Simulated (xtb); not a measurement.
xtb 6.7.1, GFN2-xTB: Ni(F)(acac)(NH3)2 (CC1=CC(C)=[O]->[Ni](<-[NH3])(<-[NH3])([F])[O]1), charge 0, multiplicity 3, 24 atoms. The geometry is a generated start, not checked to be a minimum at this level.

method: GFN2-xTB
--acc: 1 (default)
--etemp (K): 300 (default)
detailed input (--input): none: ANC optimiser, Lindh (1995) Hessian, microcycle=20, maxdispl=1.0, hlow=0.01 (default)
basis functions: 63
valence electrons: 72

```xyz
24

Ni     1.2307    -0.1375    -0.6325
F      1.7541     1.6397    -0.4444
C     -2.6612     1.4308    -1.4230
C     -1.5568     0.7144    -0.6714
C     -1.6756     0.6230     0.7234
C     -0.6987     0.0466     1.5403
C     -0.9443     0.0555     3.0384
O      0.3736    -0.4818     1.1536
O     -0.6221     0.2431    -1.3598
H     -3.5552     1.5419    -0.8177
H     -2.2920     2.4166    -1.7050
H     -2.8961     0.8894    -2.3367
H     -2.5397     1.0646     1.1922
H     -0.2856     0.7954     3.4911
H     -1.9741     0.3006     3.2714
H     -0.6902    -0.9178     3.4555
N      3.1966    -0.6602     0.1862
H      3.0485    -1.1851     1.0414
H      3.4822     0.2842     0.4345
H      3.9314    -1.0924    -0.3595
N      1.3723    -1.7274    -2.2424
H      0.7809    -2.5077    -1.9809
H      2.2802    -2.0791    -2.5239
H      0.9410    -1.2568    -3.0312
```

Charge 0 and multiplicity 3 are set for this test and not shown to be the ground state. GFN-xTB has no spin term: --uhf 2 sets the occupations alone.

The structure is relaxed from this start with --opt LEVEL for the levels crude, sloppy, loose, lax, normal, tight, vtight, extreme, once each. Up to the end of the extreme run atoms move by at most 1.5 Å along an axis.

Task: Choose the cheapest level whose final energy lies within 5 meV of that of extreme.

Result: normal: 53 cycles against 73, ending 0.17 meV above.

```csv
level,cycles,energy above the extreme run (meV),gradient norm (eV/Å)
crude,1,150,0.18
sloppy,1,150,0.18
loose,1,150,0.18
lax,4,150,0.10
normal,53,0.17,0.017
tight,56,0.068,0.015
vtight,63,0.021,0.0084
extreme,73,—,0.0020
```
